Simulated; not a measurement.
Base system: HgS in the zinc blende structure (space group F-43m, No. 216; a = 5.812 Å). Axes: x, y, z lie along the cube axes.

Method: LDA (PAW; 420 eV plane waves; spin-orbit coupling left out).

Before the change:

The shortest interatomic distance is 4.756 bohr and the pressure is 0.0 GPa.

One thing is altered: uniaxial strain ε_zz = −1.00 %, all other strain components held at zero, atoms relaxed at fixed cell.

**Question.** How does this affect the shortest interatomic distance?

**Answer.** The shortest interatomic distance shrinks by 0.016 bohr to 4.740 bohr.

**Question.** What happens to the pressure?

**Answer.** The pressure (mean of the normal stresses, compression positive) goes from zero to 0.7 GPa.

**Question.** How does this affect the energy relative to the base?

**Answer.** The energy goes up by 0.6 meV/atom.

**Question.** What does the calculation give for the valley order after the change?

**Answer.** The valley order (the lowest conduction-band minima on the path, energy above the VBM, named in the base's zone) amounts to Γ 0.03 eV; L along [1-11] 1.43 eV.

Spin-orbit coupling, missing from the scalar runs, can matter with Hg. Whether these cells are dynamically stable was not tested. All final runs are without spin polarisation. The base has no gap at this level: its filled and empty bands touch at Γ. The 0.03 eV at Γ after the change is the splitting of these touching bands by the strain, smaller than the smearing width of 0.05 eV, and not an ordinary semiconductor gap.
